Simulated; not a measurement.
Here is the system:

```xyz
2
Lattice="0.0000 2.2016 2.2016 2.2016 0.0000 2.2016 2.2016 2.2016 0.0000" Properties=species:S:1:pos:R:3 pbc="T T T"
Al     0.0000     0.0000     0.0000
N      3.3024     3.3024     3.3024
```

Computed with PBE, rigid bands (plane waves, PAW, scalar-relativistic). Condition of this run: functional PBE, cell relaxed with it. How the cell was made: cell and atoms relaxed with PBE.

**Question.** Predict the electron conductivity mass (n e² τ/σ) at 300 K, by direction if it differs.

**Answer.** 0.38 mₑ.

**Question.** Predict the hole conductivity mass (n e² τ/σ) at 300 K, by direction if it differs.

**Answer.** 1.42 mₑ.

**Question.** And the band gap?

**Answer.** 3.31 eV at this level; semilocal functionals usually fall short of the measured gap.

Rigid bands, one relaxation time for all states, no polarons. Spin-orbit coupling is left out; where it splits the top of the valence band it changes the hole mass and lowers the gap by about a third of the splitting.

AlN (F-43m) is not the form stable at room temperature and pressure; it is a metastable, high-pressure, high- or low-temperature or hypothetical form.
